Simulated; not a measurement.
The reference is AlN in the zinc blende structure (space group F-43m, No. 216; a = 4.4032 Å).

The other end (x = 1) is GaN in the zinc blende structure (space group F-43m, No. 216): 11.76 Å³/atom, gap 1.54 eV; this end may not be an ambient phase.

Calculations: PBE (PAW; 420 eV plane waves; scalar-relativistic without spin-orbit coupling).

Ga replaces a fraction x of Al; each row is one arrangement (x, atoms in the cell, starting space group or random), fully relaxed.

One change was made to it. Results:

| quantity | base | after |
|---|---|---|
| gap character (in this cell's own zone, which can be folded) | – | direct at Γ |
| mean first-shell distances | – | Al–N 1.915 Å (end compound 1.907 Å), Ga–N 1.955 Å (end compound 1.970 Å) |
| valence-band top at Γ (three highest levels, from the VBM) | 0.00, 0.00, 0.00 eV | 0.00, 0.00, -0.24 eV |
| band gap | 3.31 eV | 2.82 eV |

Which change produced these results?
A. x(Ga) = 0.25, 8 atoms, Amm2
B. x(Ga) = 0.333, 6 atoms, P3m1
C. x(Ga) = 0.5, 8 atoms, Cm

B, x(Ga) = 0.333, 6 atoms, P3m1. For comparison, the band gap in the other runs: x(Ga) = 0.25, 8 atoms, Amm2 gives 3.14 eV; x(Ga) = 0.5, 8 atoms, Cm gives 2.64 eV.

Each cell is one ordered arrangement of few atoms, which overstates ordering effects compared with a random alloy. Whether these cells are dynamically stable was not tested. This is not the structure that AlN has at room temperature and ambient pressure. This is not the structure that GaN has at room temperature and ambient pressure. k-point labels follow each cell's own Brillouin zone.
